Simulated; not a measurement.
Consider AlAs in the zinc blende structure (space group F-43m, No. 216; a = 5.678 Å).

Now apply this change: every Al is replaced by Ga, then cell and atoms are relaxed.

Levels (PAW): r2SCAN (500 eV, no spin-orbit coupling); HSE06+SOC (420 eV, noncollinear with spin-orbit coupling).

The geometry is relaxed with r2SCAN.

* **r2SCAN valence-band top at Γ**: 0.00, 0.00, 0.00 eV
* **r2SCAN band gap**: 0.96 eV

Problem. What does HSE06+SOC give at this geometry for the valence-band top at Γ and band gap?

Solution. The valence-band top at Γ (three highest Kramers pairs, from the VBM) goes from 0.00, 0.00, 0.00 eV to 0.00, 0.00, -0.36 eV; the band gap rises by 0.28 eV, from 0.96 eV to 1.24 eV. The threefold valence maximum splits by Δso ≈ 0.36 eV.

Single points use the geometry relaxed with r2SCAN. Differences between runs with and without spin-orbit coupling are approximate. Stability against distortions was not tested.
